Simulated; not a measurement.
**A computed series for Cd: response to strain**

The reference is Cd in the hcp (Mg type) structure (space group P6_3/mmc, No. 194; relaxed with 0.1 eV smearing).

```yaml
crystal:
  lattice:
    - [3.02943, 0.00000, 0.00000]
    - [-1.51472, 2.62357, 0.00000]
    - [0.00000, 0.00000, 5.75892]
  atoms:
    - { symbol: Cd, position: [0.66667, 0.33333, 0.75000] }
    - { symbol: Cd, position: [0.33333, 0.66667, 0.25000] }
```

Cartesian axes are those of the cell as printed.

Strains are applied to the cell and any free atomic positions relax.

All numbers come from DFT with PBE, PAW potentials and a 420 eV plane-wave cutoff, no SOC.

Notes on the quantities. energy relative to the base: free energy F; pressure: mean of the normal stresses, compression positive.

```tsv
change	energy relative to the base	pressure	volume per atom
base	0 meV/atom	0.0 GPa	22.89 Å³
uniaxial strain ε_zz = −3.00 %	+2.7 meV/atom	1.1 GPa	22.20 Å³
uniaxial strain ε_zz = −2.00 %	+1.2 meV/atom	0.7 GPa	22.43 Å³
uniaxial strain ε_zz = −1.50 %	+0.6 meV/atom	0.5 GPa	22.54 Å³
uniaxial strain ε_zz = −1.00 %	+0.3 meV/atom	0.3 GPa	22.66 Å³
uniaxial strain ε_zz = +1.00 %	+0.3 meV/atom	-0.3 GPa	23.11 Å³
uniaxial strain ε_zz = +1.50 %	+0.6 meV/atom	-0.5 GPa	23.23 Å³
uniaxial strain ε_zz = +2.00 %	+1.0 meV/atom	-0.6 GPa	23.34 Å³
uniaxial strain ε_zz = +2.50 %	+1.6 meV/atom	-0.7 GPa	23.46 Å³
uniaxial strain ε_zz = +3.00 %	+2.3 meV/atom	-0.9 GPa	23.57 Å³
```

No phonon test of stability was made.
